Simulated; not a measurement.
Consider Al₂Cu (space group I4/mcm, No. 140; a = 6.0594 Å, c = 4.8739 Å). Axes: x, y, z lie along a, b, c of the conventional cell.

Calculations: PBE (PAW; 420 eV plane waves; no spin-orbit coupling), earlier PAW set.

Strains are applied to the cell and any free atomic positions relax.

One change was made to it. Results:

```tsv
quantity	base	after
pressure (mean of the normal stresses, compression positive)	0.0 GPa	-0.8 GPa
energy relative to the base (free energy F)	0 meV/atom	+3.2 meV/atom
shortest interatomic distance	2.437 Å	2.421 Å
```

Problem. Which of these changes matches the shifts?
A. uniaxial strain ε_zz = −1.22 %
B. strain tensor (xx, yy, zz, yz, xz, xy) = (+0.54, +1.00, −0.70, −2.02, +0.17, +0.13) %
C. isotropic strain +0.49 %

Solution. B, strain tensor (xx, yy, zz, yz, xz, xy) = (+0.54, +1.00, −0.70, −2.02, +0.17, +0.13) %. For comparison, the energy relative to the base in the other runs: uniaxial strain ε_zz = −1.22 % gives +1.2 meV/atom; isotropic strain +0.49 % gives +1.0 meV/atom.

Without a gap, meshes like the base's 12×12×12 leave anisotropic stresses uncertain by several tenths of a GPa, and small strain energies with them. Stability against distortions was not tested. The final runs are not spin-polarised.
